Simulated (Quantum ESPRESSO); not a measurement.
Checking a run of Quantum ESPRESSO on Hg (I4/mmm, 1 atom in the cell). The aim is a self-consistent single point with DFT, PBE, plane waves, PSlibrary PAW (PBE) pseudopotentials.

Cell that was meant: a = 3.4374 Å, b = 3.4374 Å, c = 3.4374 Å, α = 116.76°, β = 74.04°, γ = 74.04°.

Part of the input:

```fortran
Hg   200.5920  Hg.pbe-n-kjpaw_psl.1.0.0.UPF
ATOMIC_POSITIONS alat
Hg    0.0000000000    0.0000000000    0.0000000000
K_POINTS gamma
```

The program printed (abridged):

```
     file Hg.pbe-n-kjpaw_psl.1.0.0.UPF: wavefunction(s)  6S renormalized

     gamma-point specific algorithms are used
   [... lines left out ...]

     number of k points=     1  Marzari-Vanderbilt smearing, width (Ry)=  0.0100
                       cart. coord. in units 2pi/alat
        k(    1) = (   0.0000000   0.0000000   0.0000000), wk =   2.0000000

     Dense  grid:    16750 G-vectors     FFT dimensions: (  45,  45,  45)

     Smooth grid:     4992 G-vectors     FFT dimensions: (  30,  30,  30)

     Initial potential from superposition of free atoms

     starting charge      11.9999, renormalised to      12.0000
     Self-consistent Calculation

     iteration #  1     ecut=    50.00 Ry     beta= 0.70

     Threshold (ethr) on eigenvalues was too large:
     Diagonalizing with lowered threshold

     total energy              =    -805.60561572 Ry
     estimated scf accuracy    <       0.01283450 Ry

     iteration #  2     ecut=    50.00 Ry     beta= 0.70

     total energy              =    -805.60858759 Ry
     estimated scf accuracy    <       0.00051943 Ry

     iteration #  3     ecut=    50.00 Ry     beta= 0.70

     total energy              =    -805.60886223 Ry
     estimated scf accuracy    <       0.00012725 Ry

   [... 13 blocks of this kind left out ...]

     iteration # 17     ecut=    50.00 Ry     beta= 0.70

     total energy              =    -805.60889300 Ry
     estimated scf accuracy    <          2.5E-11 Ry

     iteration # 18     ecut=    50.00 Ry     beta= 0.70
     End of self-consistent calculation

     the Fermi energy is    11.4362 ev

!    total energy              =    -805.60889300 Ry
     estimated scf accuracy    <          3.2E-12 Ry
     smearing contrib. (-TS)   =       0.00000000 Ry
     internal energy E=F+TS    =    -805.60889300 Ry

     convergence has been achieved in  18 iterations

     Forces acting on atoms (cartesian axes, Ry/au):

     atom    1 type  1   force =     0.00000000    0.00000000    0.00000000

     Total force =     0.000000     Total SCF correction =     0.000000

          total   stress  (Ry/bohr**3)                   (kbar)     P=     -512.83
  -0.00345484  -0.00000000  -0.00000000         -508.22       -0.00       -0.00
  -0.00000000  -0.00345484  -0.00000000           -0.00     -508.22       -0.00
  -0.00000000  -0.00000000  -0.00354874           -0.00       -0.00     -522.04

   JOB DONE.
```

Question: Is anything amiss in this input, and did it matter?

Answer: The run is not sound. The fault is a single k-point for a small metallic cell. One k-point cannot sample the Fermi surface of a small cell. To fix it, use a converged k-point mesh. The run converged in 18 iterations without an error; against the sound input the free energy goes down by 8.64 eV/atom and the pressure goes from -0.27 to -51.28 GPa.

The sound input it was made from differs as follows (other fixes are possible):
```diff
-K_POINTS gamma
+K_POINTS automatic
+12 12 12  1 1 1
```

With that input, the run converged in 11 iterations: free energy E − TS -10952.2275 eV; Fermi level (on the code's own zero) 7.64 eV; pressure -0.27 GPa (DFT, PBE, plane waves, PSlibrary PAW (PBE) pseudopotentials).

On the sound input: the starting cell comes from a database of computed structures (which also holds hypothetical and non-ambient phases and stackings), without a prior relaxation at this level.
